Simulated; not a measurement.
# H interstitial in zinc-blende AlP

Computed with PBE, PAW (plane waves to 420 eV). Cell: 64 sites, 2×2×2; final energies on a 2×2×2 shifted mesh. Site at the start: void with 4Al nearest. Finite-size correction: monopole term and site-potential alignment. Dielectric constants: PBE linear response of the host. Host gap at this level: 1.63 eV. A cell of this size leaves errors of a few tenths of an eV. PBE underestimates the host's gap, which shifts levels and can delocalise carriers. Spin–orbit coupling is left out. Each state is the lowest found from its start.

Formation energies E_f are given with the Fermi level at the valence-band maximum. Chemical conditions: Al-rich (Δμ(H) = -0.003 eV, bounded by AlH3 (R-3c); only phases computed here count, gases as isolated molecules at 0 K). Reference phases: H: H2 molecule in a box.

The name describes the start; the neighbours show where the added atom ended.

| charge | moment (μB) | largest move off a lattice site (Å) | neighbours of the added atom at the end (Å) | image correction with alignment (eV) | E_f, Al-rich (eV) |
|---|---|---|---|---|---|
| +1 | not spin-polarised | 0.57 | P 1.44, Al 1.89 | 0.19 | 0.46 |
| 0† | 1.0 | 0.95 | P 1.43, Al 2.18 | 0.00 | 1.95 |
| −1* | not spin-polarised | 1.21 | P 1.43, Al 2.42 | – | – |

* At charge −1 the energy lies above that of the neutral defect with an electron at the conduction-band edge, so no level in the gap is given. This holds only for the geometry reached here, with hydrogen between P and Al in a broken bond. Negative hydrogen in such semiconductors usually prefers the void next to the cations, so this state is probably metastable, and a lower one could bring a level into the gap. The atoms still move further as electrons are added, which suggests that these are at least partly held at the defect.

† Not settled in this cell, so no level is given: charge 0: carriers not clearly localised.

No other site or start that was run ended lower by more than 0.1 eV.
